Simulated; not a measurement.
Structure of amorphous Co16Ti16Zr16 (periodic cell):

```
CELL_PARAMETERS angstrom
      8.98517    -0.58307     0.05045
     -0.58307     9.71406    -0.19828
      0.05045    -0.19828     9.38940
ATOMIC_POSITIONS crystal
  Co 0.13097 0.60702 0.76335
  Co 0.64940 0.38969 0.20230
  Co 0.48488 0.73617 0.14954
  Co 0.60440 0.11866 0.06883
  Co 0.48233 0.57163 0.92176
  Co 0.12271 0.36054 0.10590
  Co 0.02113 0.33101 0.40977
  Co 0.87064 0.75249 0.39312
  Co 0.28766 0.99864 0.37551
  Co 0.05050 0.06795 0.70972
  Co 0.46803 0.39479 0.41866
  Co 0.76224 0.35682 0.71384
  Co 0.69569 0.14149 0.52686
  Co 0.24035 0.88618 0.84643
  Co 0.84741 0.97889 0.07198
  Co 0.37872 0.23693 0.07814
  Ti 0.59725 0.36077 0.95149
  Ti 0.19745 0.20048 0.27667
  Ti 0.94266 0.59415 0.59971
  Ti 0.25769 0.18213 0.57065
  Ti 0.33499 0.75853 0.34865
  Ti 0.02415 0.88398 0.22644
  Ti 0.51396 0.35160 0.65059
  Ti 0.69543 0.59688 0.77190
  Ti 0.94152 0.08106 0.46379
  Ti 0.00672 0.31225 0.66422
  Ti 0.76591 0.38423 0.44740
  Ti 0.51947 0.18503 0.33060
  Ti 0.36661 0.98030 0.12423
  Ti 0.48130 0.98110 0.55470
  Ti 0.60856 0.63062 0.43255
  Ti 0.27031 0.39211 0.86005
  Zr 0.66562 0.92234 0.29088
  Zr 0.01833 0.56300 0.27144
  Zr 0.73737 0.63893 0.12640
  Zr 0.85616 0.22758 0.18399
  Zr 0.94543 0.46280 0.93683
  Zr 0.42183 0.10573 0.82892
  Zr 0.12884 0.85762 0.57142
  Zr 0.23787 0.49178 0.51242
  Zr 0.59918 0.86030 0.93499
  Zr 0.95125 0.80623 0.88630
  Zr 0.23252 0.68842 0.01437
  Zr 0.10517 0.10914 0.97559
  Zr 0.76121 0.86089 0.62119
  Zr 0.40554 0.70613 0.70147
  Zr 0.38327 0.48147 0.18593
  Zr 0.78749 0.12282 0.82737
```

Calculation: PBE, scalar-relativistic without spin-orbit coupling (plane waves to 420 eV, PAW). Neutral PBE cell, which sets pressure and energy at fixed geometry: sampling: a 2×2×2 Γ-centred mesh; Fermi-Dirac width 0.1 eV; collinear spin, started from moments on atoms; no Hubbard U, moments started parallel, and no other order was tried.

It comes from a melt-quench run on a machine-learned potential (CHGNet), relaxed afterwards by DFT. The hot cell started wider than the set density and was brought back towards it in steps. It is the lowest in DFT energy of 3 quenches. It is a model cell: composition and starting density were chosen by hand, and all elements were melted together. No dispersion term was used. Its density started from a set value of 6.25 and ended at 6.45 g/cm³. Cooling (nominally 140 K/ps over its main leg) ran many orders faster than in experiment, which tends to leave more defects and strain. One small periodic cell is one sample of the glass; other quenches scatter about these values. Volume and shape were free in the relaxation.

Task: Say whether this cell has a band gap and a net moment.

Result: 
- Pressure left after the relaxation, on a 2×2×2 Γ-centred mesh: -0.01 GPa, zero within the relaxation's tolerance
- Largest force and stress component on that mesh (the relaxation ran on one k-point at (1/4, 1/4, 1/4)): 0.17 eV/Å and 0.1 GPa
- Gap on a 2×2×2 Γ-centred mesh (PBE): none; the highest filled level lies 0.03 eV above the lowest empty one, so the bands overlap, as in a metal (the size of the overlap depends on the mesh)
- Net moment: 0.00 μB
